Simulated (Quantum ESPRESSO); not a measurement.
## Quantum ESPRESSO run on K3AsF6 (P-1, 10 atoms in the cell): self-consistent single point

Method of the run: PBEsol, GBRV 1.5 ultrasoft (PBESOL) pseudopotentials (plane waves; Quantum ESPRESSO).

Input as run:

```fortran
&CONTROL
   calculation = 'scf'
   prefix = 'K3AsF6'
   outdir = './tmp'
   pseudo_dir = './'
   tprnfor = .true.
   tstress = .true.
/
&SYSTEM
   ibrav = 0
   nat = 10
   ntyp = 3
   ecutwfc = 40
   ecutrho = 200
   occupations = 'fixed'
   nbnd = 39
/
&ELECTRONS
   conv_thr = 1.0d-10
/
ATOMIC_SPECIES
K     39.0983  k_pbesol_v1.4.uspp.F.UPF
As    74.9216  as_pbesol_v1.uspp.F.UPF
F     18.9984  f_pbesol_v1.4.uspp.F.UPF
CELL_PARAMETERS {bohr}
  12.82916169     0.00000000     0.00000000
  -3.44719493    12.38191643     0.00000000
  -2.32692938    -3.23267322    12.30841175
ATOMIC_POSITIONS {alat}
K    -0.09068907   -0.12598926    0.47970444
K     0.50000000    0.00000000    0.00000000
K    -0.13434997    0.48256919    0.00000000
As    0.00000000    0.00000000    0.00000000
F     0.84440033    0.15666858    0.21299837
F    -0.29447840    0.55649128    0.74641052
F    -0.07571716    0.83820844    0.20389358
F     0.62563909   -0.12504858    0.75551531
F     0.00462601   -0.01818902    0.88891152
F     0.54529592    0.73134889    0.07049737
K_POINTS {automatic}
2 2 2  0 0 0
```

Output (repeated stretches shortened):

```
     Message from routine setup:
     using ibrav=0 with symmetry is DISCOURAGED, use correct ibrav instead
     G-vector sticks info
     --------------------
     sticks:   dense  smooth     PW     G-vecs:    dense   smooth      PW
     Sum        2521    2017    593                93309    66789   10741

     bravais-lattice index     =            0
     lattice parameter (alat)  =      12.8292  a.u.
     unit-cell volume          =    1955.1864 (a.u.)^3
     number of atoms/cell      =           10
     number of atomic types    =            3
     number of electrons       =        74.00
     number of Kohn-Sham states=           39
     kinetic-energy cutoff     =      40.0000  Ry
     charge density cutoff     =     200.0000  Ry
     scf convergence threshold =      1.0E-10
     mixing beta               =       0.7000
     number of iterations used =            8  plain     mixing
     Exchange-correlation= SLA  PW   PSX  PSC
                           (   1   4  10   8   0   0   0)

     crystal axes: (cart. coord. in units of alat)
               a(1) = (   1.000000   0.000000   0.000000 )
               a(2) = (  -0.268700   0.965138   0.000000 )
               a(3) = (  -0.181378  -0.251979   0.959409 )

     reciprocal axes: (cart. coord. in units 2 pi/alat)
               b(1) = (  1.000000  0.278406  0.262172 )
               b(2) = ( -0.000000  1.036121  0.272126 )
               b(3) = (  0.000000 -0.000000  1.042308 )

     ./k_pbesol_v1.4.uspp.F.UPF
     Pseudo is Ultrasoft + core correction, Zval =  9.0
     Using radial grid of  841 points,  6 beta functions with:
     Q(r) pseudized with  6 coefficients,  rinner =    1.500   1.500   1.500
                                                       1.500   1.500

     ./as_pbesol_v1.uspp.F.UPF
     Pseudo is Ultrasoft + core correction, Zval =  5.0
     Using radial grid of  875 points,  6 beta functions with:
     Q(r) pseudized with  8 coefficients,  rinner =    1.300   1.300   1.300
                                                       1.300   1.300

     ./f_pbesol_v1.4.uspp.F.UPF
     Pseudo is Ultrasoft, Zval =  7.0
     Using radial grid of  799 points,  4 beta functions with:
     Q(r) pseudized with  8 coefficients,  rinner =    0.950   0.950   0.950

     atomic species   valence    mass     pseudopotential
     K                 9.00    39.09830     K ( 1.00)
     As                5.00    74.92160     As( 1.00)
     F                 7.00    18.99840     F ( 1.00)

      2 Sym. Ops., with inversion, found

   Cartesian axes

     site n.     atom                  positions (alat units)
         1        K      tau(   1) = (  -0.0906891  -0.1259893   0.4797044  )
         2        K      tau(   2) = (   0.5000000   0.0000000   0.0000000  )
         3        K      tau(   3) = (  -0.1343500   0.4825692   0.0000000  )
         4        As     tau(   4) = (   0.0000000   0.0000000   0.0000000  )
         5        F      tau(   5) = (   0.8444003   0.1566686   0.2129984  )
         6        F      tau(   6) = (  -0.2944784   0.5564913   0.7464105  )
         7        F      tau(   7) = (  -0.0757172   0.8382084   0.2038936  )
         8        F      tau(   8) = (   0.6256391  -0.1250486   0.7555153  )
         9        F      tau(   9) = (   0.0046260  -0.0181890   0.8889115  )
        10        F      tau(  10) = (   0.5452959   0.7313489   0.0704974  )

     number of k points=     8
                       cart. coord. in units 2pi/alat
        k(    1) = (   0.0000000   0.0000000   0.0000000), wk =   0.2500000
        k(    2) = (   0.0000000   0.0000000  -0.5211542), wk =   0.2500000
        k(    3) = (   0.0000000  -0.5180604  -0.1360631), wk =   0.2500000
        k(    4) = (   0.0000000  -0.5180604  -0.6572173), wk =   0.2500000
        k(    5) = (  -0.5000000  -0.1392028  -0.1310861), wk =   0.2500000
        k(    6) = (  -0.5000000  -0.1392028  -0.6522403), wk =   0.2500000
        k(    7) = (  -0.5000000  -0.6572632  -0.2671492), wk =   0.2500000
        k(    8) = (  -0.5000000  -0.6572632  -0.7883034), wk =   0.2500000

     Dense  grid:    93309 G-vectors     FFT dimensions: (  60,  60,  60)

     Smooth grid:    66789 G-vectors     FFT dimensions: (  54,  54,  54)

     Initial potential from superposition of free atoms

     starting charge      72.4888, renormalised to      74.0000

     Self-consistent Calculation

     iteration #  1     ecut=    40.00 Ry     beta= 0.70
     Davidson diagonalization with overlap
     ethr =  1.00E-02,  avg # of iterations =  2.0

     total energy              =    -502.15234404 Ry
     estimated scf accuracy    <       0.78862463 Ry

     iteration #  2     ecut=    40.00 Ry     beta= 0.70
     Davidson diagonalization with overlap
     ethr =  1.07E-03,  avg # of iterations =  5.9

     total energy              =    -502.41484136 Ry
     estimated scf accuracy    <       1.41927364 Ry

     iteration #  3     ecut=    40.00 Ry     beta= 0.70
     Davidson diagonalization with overlap
     ethr =  1.07E-03,  avg # of iterations =  3.6

     total energy              =    -502.65145863 Ry
     estimated scf accuracy    <       0.01540321 Ry

   [... 8 blocks of this kind left out ...]

     iteration # 12     ecut=    40.00 Ry     beta= 0.70
     Davidson diagonalization with overlap
     ethr =  5.31E-12,  avg # of iterations =  2.0

     negative rho (up, down):  2.436E-08 0.000E+00

     total energy              =    -502.66814971 Ry
     estimated scf accuracy    <          3.1E-10 Ry

     iteration # 13     ecut=    40.00 Ry     beta= 0.70
     Davidson diagonalization with overlap
     ethr =  4.18E-13,  avg # of iterations =  6.6

     negative rho (up, down):  2.437E-08 0.000E+00

     End of self-consistent calculation

          k = 0.0000 0.0000 0.0000 (  8337 PWs)   bands (ev):

   -28.5452 -28.5116 -28.4988 -22.1814 -21.8894 -21.8288 -21.6665 -21.6594
   -21.5462 -12.1812 -12.1460 -12.1185 -12.1040 -12.0930 -12.0722 -12.0288
   -12.0080 -11.9688 -10.1642  -5.2041  -5.1558  -4.9552  -3.9407  -3.8570
    -3.6475  -3.5195  -3.4291  -3.1663  -3.0920  -3.0299  -2.9305  -2.9043
    -2.8019  -2.7902  -2.7668  -2.6915  -0.6243   3.9357   4.2137

          k = 0.0000 0.0000-0.5212 (  8342 PWs)   bands (ev):

   -28.5442 -28.5099 -28.5015 -22.1998 -21.8847 -21.8101 -21.6656 -21.6633
   -21.5476 -12.1749 -12.1274 -12.1006 -12.0883 -12.0772 -12.0610 -12.0499
   -12.0258 -12.0200 -10.1520  -5.2477  -5.2231  -4.9665  -3.8190  -3.7234
    -3.5946  -3.5107  -3.4109  -3.2633  -3.1671  -3.0913  -3.0194  -2.8488
    -2.8173  -2.8095  -2.7552  -2.6671  -0.5345   3.8608   4.5826

   [... 6 blocks of this kind left out ...]

     highest occupied, lowest unoccupied level (ev):    -0.4758    3.8498

!    total energy              =    -502.66814971 Ry
     estimated scf accuracy    <          5.0E-11 Ry

     The total energy is the sum of the following terms:
     one-electron contribution =    -454.80022893 Ry
     hartree contribution      =     253.75644723 Ry
     xc contribution           =    -113.29878811 Ry
     ewald contribution        =    -188.32557990 Ry

     convergence has been achieved in  13 iterations

     negative rho (up, down):  2.437E-08 0.000E+00

     Forces acting on atoms (cartesian axes, Ry/au):

     atom    1 type  1   force =     0.00000000    0.00000000    0.00000000
     atom    2 type  1   force =     0.00000000    0.00000000    0.00000000
     atom    3 type  1   force =     0.00000000    0.00000000    0.00000000
     atom    4 type  2   force =     0.00000000    0.00000000    0.00000000
     atom    5 type  3   force =     0.00260520   -0.00490429   -0.00717862
     atom    6 type  3   force =    -0.00260520    0.00490429    0.00717862
     atom    7 type  3   force =    -0.00466185    0.00320140   -0.00637480
     atom    8 type  3   force =     0.00466185   -0.00320140    0.00637480
     atom    9 type  3   force =    -0.00808671   -0.00907197    0.00288106
     atom   10 type  3   force =     0.00808671    0.00907197   -0.00288106

     Total force =     0.024939     Total SCF correction =     0.000011

     negative rho (up, down):  2.437E-08 0.000E+00
          total   stress  (Ry/bohr**3)                   (kbar)     P=      -17.07
  -0.00011794   0.00002047   0.00000800          -17.35        3.01        1.18
   0.00002047  -0.00011257   0.00001176            3.01      -16.56        1.73
   0.00000800   0.00001176  -0.00011765            1.18        1.73      -17.31

   JOB DONE.
```

The run converged in 13 iterations.

The starting cell comes from a database of computed structures (which also holds hypothetical and non-ambient phases and stackings), without a prior relaxation at this level.

Cost on one core of a shared machine: roughly 80 s.
